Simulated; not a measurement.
A bare Mo wire along [100], 21 atoms a period, off equilibrium:

```
CELL_PARAMETERS angstrom
     20.50000     0.00000     0.00000
      0.00000    20.50000     0.00000
      0.00000     0.00000     3.16000
ATOMIC_POSITIONS crystal
  Mo 0.26878 0.42293 0.50000
  Mo 0.26878 0.57707 0.50000
  Mo 0.34585 0.34585 0.00000
  Mo 0.34585 0.50000 0.00000
  Mo 0.34585 0.65415 0.00000
  Mo 0.42293 0.26878 0.50000
  Mo 0.42293 0.42293 0.50000
  Mo 0.42293 0.57707 0.50000
  Mo 0.42293 0.73122 0.50000
  Mo 0.50000 0.34585 0.00000
  Mo 0.50000 0.50000 0.00000
  Mo 0.50000 0.65415 0.00000
  Mo 0.57707 0.26878 0.50000
  Mo 0.57707 0.42293 0.50000
  Mo 0.57707 0.57707 0.50000
  Mo 0.57707 0.73122 0.50000
  Mo 0.65415 0.34585 0.00000
  Mo 0.65415 0.50000 0.00000
  Mo 0.65415 0.65415 0.00000
  Mo 0.73122 0.42293 0.50000
  Mo 0.73122 0.57707 0.50000
```

All values below come from PBE (plane waves to 420 eV, PAW). Mesh 1×1×20. No spin polarisation, so a magnetic state wasn't tested. Periodic along z alone, with about 11 Å of vacuum beside it. An idealised model, cut from the bulk lattice. Values not marked SOC lack spin–orbit coupling. Fermi–Dirac width 0.05 eV.

Task: What forces act on the atoms (eV/Å, in the order given)?

Result: 
```csv
atom,Fx,Fy,Fz
Mo1,1.981,0.409,0.000
Mo2,1.981,-0.409,0.000
Mo3,0.449,0.449,0.000
Mo4,-1.427,0.000,0.000
Mo5,0.449,-0.449,0.000
Mo6,0.409,1.981,0.000
Mo7,-0.550,-0.550,0.000
Mo8,-0.550,0.550,0.000
Mo9,0.409,-1.981,0.000
Mo10,0.000,-1.427,0.000
Mo11,0.000,0.000,0.000
Mo12,0.000,1.427,0.000
Mo13,-0.409,1.981,0.000
Mo14,0.550,-0.550,0.000
Mo15,0.550,0.550,0.000
Mo16,-0.409,-1.981,0.000
Mo17,-0.449,0.449,0.000
Mo18,1.427,0.000,0.000
Mo19,-0.449,-0.449,0.000
Mo20,-1.981,0.409,0.000
Mo21,-1.981,-0.409,0.000
```
